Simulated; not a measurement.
We look at the formation energy of Be(B6N)2 (R-3m) from the elements. Reaction: Be (hcp) + 12 B (R-3m) + N2 (gas) → Be(B6N)2 (R-3m). A negative value means that the right-hand side lies lower. The value is per atom of the solid.

Be(B6N)2 (R-3m), 15 atoms in the cell; this is a cell whose start was taken from, or built on, an entry of a structure database, and that this text hasn't matched to a measured one, k-point mesh 8×8×8 on the run's own vectors.
```xyz
15
Lattice="2.7415 1.5828 4.1700 -2.7415 1.5828 4.1700 0.0000 -3.1656 4.1700" Properties=species:S:1:pos:R:3 pbc="T T T"
B      1.3145     0.7589     4.4642
B     -1.3145    -0.7589     8.0458
B     -1.3145     0.7589     4.4642
B      1.3145    -0.7589     8.0458
B      0.0000    -1.5178     4.4642
B      0.0000     1.5178     8.0458
B     -0.8972    -0.5180    11.1020
B      0.8972     0.5180     1.4080
B      0.8972    -0.5180    11.1020
B     -0.8972     0.5180     1.4080
B      0.0000     1.0360    11.1020
B      0.0000    -1.0360     1.4080
Be     0.0000     0.0000     6.2550
N      0.0000     0.0000     7.8017
N      0.0000     0.0000     4.7083
```

Be (hcp, P6₃/mmc), 2 atoms in the cell, k-point mesh 30×30×16 on the run's own vectors. Conventional cell: a = 2.2641 Å, b = 2.2641 Å, c = 3.5626 Å, α = 90.00°, β = 90.00°, γ = 120.00°.

B (R-3m), 12 atoms in the cell, k-point mesh 8×8×8 on the run's own vectors. Conventional cell: a = b = 4.8984 Å, c = 12.5457 Å, α = β = 90.00°, γ = 120.00°.

An isolated N2 molecule (singlet) in a box of 11 × 11 × 13 Å.

Computed with an electronic-structure code (plane waves, PAW), its PAW set soft_1, cutoff 500 eV. The structures are at rest with PBE; other levels are single points on them. Neutral cells; Fermi-Dirac smearing of at most 0.10 eV in the solids, energies taken to zero width. The lattices are those relaxed with PBE, so at other levels the solids can be strained. A dispersion term (D3(BJ), or D4 for r2SCAN) was computed beside these levels and is taken off wherever the name lacks it. Space groups of crystals are read within 0.01 Å. No zero-point or thermal terms. The structures are the rest points that the relaxations reached, not proven lowest.

Question: Estimate the value that r2SCAN returns for this input.

Answer: -0.49 eV/atom, for Be (hcp) + 12 B (R-3m) + N2 (gas) → Be(B6N)2 (R-3m).

The program is a first-principles code.
